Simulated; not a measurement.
This concerns the reaction energy. Reaction: 1/2 Al (fcc) + 1/2 Ni (fcc) → 1/2 AlNi (CsCl type). A negative value means that the right-hand side lies lower.

AlNi (CsCl type, Pm-3m), 128 atoms in the cell, the relaxed perfect crystal repeated, atoms not moved again; spin state with PBE: no moments, k-point mesh 3×3×3 on the run's own vectors.

Al (fcc, Fm-3m), 1 atom in the cell, k-point mesh 26×26×26 on the run's own vectors. Conventional cell: a = b = c = 4.042 Å, α = β = γ = 90.00°.

Ni (fcc, Fm-3m), 1 atom in the cell; spin state with PBE: net moment 0.6 μB a cell, k-point mesh 30×30×30 on the run's own vectors. Conventional cell: a = b = c = 3.5208 Å, α = β = γ = 90.00°.

Computed with an electronic-structure code (plane waves, PAW), the program's default PAW set, cutoff 420 eV. The structures are at rest with PBE. Neutral cells; Fermi-Dirac smearing of at most 0.10 eV in the solids, energies taken to zero width. A dispersion term (D3(BJ), or D4 for r2SCAN) was computed beside these levels and is taken off wherever the name lacks it. Static lattices, no vibrational contributions. The structures are the rest points that the relaxations reached, not proven lowest. Spin states are those reached from the starting moments, not proven ground states.

Problem. Estimate the value that PBE returns for this input.

Solution. -0.65 eV, for 1/2 Al (fcc) + 1/2 Ni (fcc) → 1/2 AlNi (CsCl type).

The program is a code for electronic structure.
